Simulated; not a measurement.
System: Al vacancy in zinc-blende AlSb (charge state -3). Calculation: PBE, PAW (plane waves to 420 eV).

Cell of 64 host sites held at the relaxed PBE lattice; one k-point at (0.250, 0.250, 0.250); Fermi-Dirac width 0.01 eV, spin-restricted; finite-size errors left in. No zero-point or tunnelling terms. Spin-orbit coupling is left out. The charge state is imposed; whether it is stable for some Fermi level was not computed. Forms of the defect that were not tried may lie lower.

Barriers: single points on a 2×2×2 k-point mesh shifted by half a step at the bands' geometries.

Relaxed starting cell (atoms counted from 1):

```xyz
63
Lattice="12.4498 0.0000 0.0000 0.0000 12.4498 0.0000 0.0000 0.0000 12.4498" Properties=species:S:1:pos:R:3 pbc="T T T"
Al    -0.0005     0.0017     6.2318
Al    -0.0007     6.2269     0.0045
Al    -0.0094     6.2328     6.2358
Al     6.2236    -0.0002     0.0041
Al     6.2295    -0.0076     6.2324
Al     6.2313     6.2336    -0.0065
Al     6.2213     6.2232     6.2274
Sb     1.5357     1.5364     4.6189
Sb     1.3775     1.3753    11.0236
Sb     1.5542     7.7755     4.6691
Sb     1.5537     7.8117    10.9035
Sb     7.7775     1.5543     4.6694
Sb     7.8099     1.5547    10.9036
Sb     7.7887     7.7885     4.6780
Sb     7.8133     7.8119    10.9234
Al    -0.1200     3.0246     3.0307
Al     0.0910     3.0550     9.3996
Al     0.0872     9.3941     3.0610
Al    -0.0830     9.4417     9.4467
Al     6.2029     3.0867     3.0892
Al     6.2303     3.1017     9.3528
Al     6.2300     9.3454     3.1062
Al     6.2333     9.3560     9.3611
Sb     1.5343     4.6140     1.5414
Sb     1.5530     4.6662     7.7789
Sb     1.3726    11.0212     1.3780
Sb     1.5530    10.9000     7.8169
Sb     7.7756     4.6662     1.5555
Sb     7.7875     4.6740     7.7940
Sb     7.8090    10.8995     1.5602
Sb     7.8086    10.9200     7.8135
Al     3.0243    -0.1175     3.0293
Al     3.0571     0.0877     9.3968
Al     3.0863     6.1992     3.0894
Al     3.1009     6.2335     9.3509
Al     9.3934     0.0863     3.0603
Al     9.4370    -0.0792     9.4406
Al     9.3473     6.2319     3.1048
Al     9.3570     6.2309     9.3600
Sb     4.6140     1.5376     1.5413
Sb     4.6649     1.5541     7.7781
Sb     4.6635     7.7757     1.5563
Sb     4.6730     7.7913     7.7930
Sb    11.0193     1.3740     1.3788
Sb    10.8991     1.5576     7.8161
Sb    10.8987     7.8132     1.5591
Sb    10.9190     7.8118     7.8161
Al     3.0266     3.0285    -0.1120
Al     3.0865     3.0882     6.2030
Al     3.0518     9.3954     0.0930
Al     3.0996     9.3498     6.2361
Al     9.3947     3.0544     0.0915
Al     9.3480     3.1043     6.2361
Al     9.4391     9.4427    -0.0757
Al     9.3548     9.3555     6.2374
Sb     4.6606     4.6593     4.6622
Sb     4.6610     4.6641    10.9048
Sb     4.6603    10.9010     4.6649
Sb     4.6387    10.8976    10.9027
Sb    10.9006     4.6636     4.6657
Sb    10.8994     4.6385    10.9028
Sb    10.8985    10.8984     4.6455
Sb    11.1276    11.1314    11.1324
```
Cell charge -3.

End state 1 differs by these moves (Å; atoms that move under 0.08 Å are left out):

```json
[
 {"atom": "1", "element": "Al", "Δx": "-0.11", "Δy": "-0.09", "Δz": "-0.09"},
 {"atom": "2", "element": "Al", "Δx": "-0.07", "Δy": "0.10", "Δz": "0.11"},
 {"atom": "3", "element": "Al", "Δx": "0.10", "Δy": "0.04", "Δz": "-0.06"},
 {"atom": "9", "element": "Sb", "Δx": "0.18", "Δy": "0.17", "Δz": "-0.13"},
 {"atom": "10", "element": "Sb", "Δx": "-0.17", "Δy": "0.12", "Δz": "-0.17"},
 {"atom": "16", "element": "Al", "Δx": "0.12", "Δy": "0.09", "Δz": "0.09"},
 {"atom": "17", "element": "Al", "Δx": "-0.10", "Δy": "0.06", "Δz": "-0.05"},
 {"atom": "18", "element": "Al", "Δx": "0.00", "Δy": "2.99", "Δz": "-3.00"},
 {"atom": "19", "element": "Al", "Δx": "0.09", "Δy": "-0.11", "Δz": "-0.10"},
 {"atom": "24", "element": "Sb", "Δx": "0.03", "Δy": "0.08", "Δz": "0.03"},
 {"atom": "26", "element": "Sb", "Δx": "0.01", "Δy": "-0.31", "Δz": "0.31"},
 {"atom": "27", "element": "Sb", "Δx": "-0.01", "Δy": "-0.03", "Δz": "-0.08"},
 {"atom": "33", "element": "Al", "Δx": "0.03", "Δy": "-0.12", "Δz": "-0.08"},
 {"atom": "34", "element": "Al", "Δx": "-0.03", "Δy": "0.07", "Δz": "0.12"},
 {"atom": "36", "element": "Al", "Δx": "0.00", "Δy": "-0.15", "Δz": "0.15"},
 {"atom": "37", "element": "Al", "Δx": "-0.09", "Δy": "0.06", "Δz": "-0.09"},
 {"atom": "38", "element": "Al", "Δx": "0.10", "Δy": "0.09", "Δz": "-0.06"},
 {"atom": "44", "element": "Sb", "Δx": "-0.12", "Δy": "0.15", "Δz": "0.19"},
 {"atom": "46", "element": "Sb", "Δx": "0.23", "Δy": "0.20", "Δz": "0.24"},
 {"atom": "48", "element": "Al", "Δx": "0.08", "Δy": "0.08", "Δz": "0.13"},
 {"atom": "51", "element": "Al", "Δx": "-0.07", "Δy": "-0.14", "Δz": "-0.09"},
 {"atom": "52", "element": "Al", "Δx": "-0.04", "Δy": "0.06", "Δz": "-0.07"},
 {"atom": "54", "element": "Al", "Δx": "0.00", "Δy": "-0.19", "Δz": "0.19"},
 {"atom": "55", "element": "Al", "Δx": "0.04", "Δy": "0.06", "Δz": "-0.06"},
 {"atom": "62", "element": "Sb", "Δx": "0.12", "Δy": "-0.19", "Δz": "-0.15"},
 {"atom": "63", "element": "Sb", "Δx": "-0.23", "Δy": "-0.24", "Δz": "-0.20"}
]
```

**Question.** What forward and backward barriers to end state 1 does PBE, PAW give?

**Answer.** forward 1.52 eV, backward 1.52 eV; at the saddle point atom 18 has neighbours Sb at 2.59, 2 Sb at 2.78 Å. The saddle point's order was not checked.
